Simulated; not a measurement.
Start from Mo in the bcc (W type) structure (space group Im-3m, No. 229; a = 3.161 Å; relaxed with 0.1 eV smearing). Axes: x, y, z lie along the cube axes.

Computed with PBE, scalar-relativistic without spin-orbit coupling, earlier PAW set.

It is then changed as follows: a pure shear with ε_yz = ε_zy = -0.0310; the atoms relax in the strained cell.

### Question
Predict the stress tensor and what it implies for the stiffness.

### Answer
Stress of the strained cell less that of the base (GPa, compression positive):
```
    0.9     0.0     0.0
    0.0     0.6     6.2
    0.0     6.2     0.6
```

Then −Δσ/γ with γ = 2ε = -0.0620 gives secant stiffness values (nonlinear terms included at this strain): C44 ≈ 100 GPa.

As a check, the harmonic strain energy −½ V₀ Δσ:ε is 19 meV/atom; the computed energy rise is 19 meV/atom.

Whether these cells are dynamically stable was not tested. All final runs are without spin polarisation.
